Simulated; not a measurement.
The reference is YbSi2 in the fluorite structure (space group Fm-3m, No. 225; a = 6.431 Å; a hypothetical phase, not in the database extracts checked). Axes: x, y, z lie along the cube axes.

Calculations: plane-wave PAW DFT at the r2SCAN level (unnamed code 500 eV), without spin-orbit coupling.

Free-standing slabs (3 atom(s) a layer) normal to [111] with 15 Å of vacuum; in-plane cell held at bulk.

One change was made to it. Results:

The shortest interatomic distance shrinks by 0.0694 Å, from 2.785 Å to 2.715 Å; the band gap is still zero.

Task: Which of these changes matches the shifts?
A) 4 layers
B) 2 layers
C) 1 layer

Result: C, 1 layer. For comparison, the shortest interatomic distance in the other runs: 2 layers gives 2.360 Å; 4 layers gives 2.398 Å. These two are Si–Si bonds: on relaxation the outer Si atoms moved inwards past the neighbouring Yb layer, so these slabs no longer have the fluorite stacking. The single layer keeps its Si–Yb–Si order, and its shortest distance is still Yb–Si.

The state of the 4f shell was not checked for lower solutions. No phonon test of stability was made. Starting moments died away, wholly or in part, for the base; another magnetic solution may exist. All final runs are without spin polarisation. The bulk is a metal at this level, with bands that overlap by 0.89 eV.
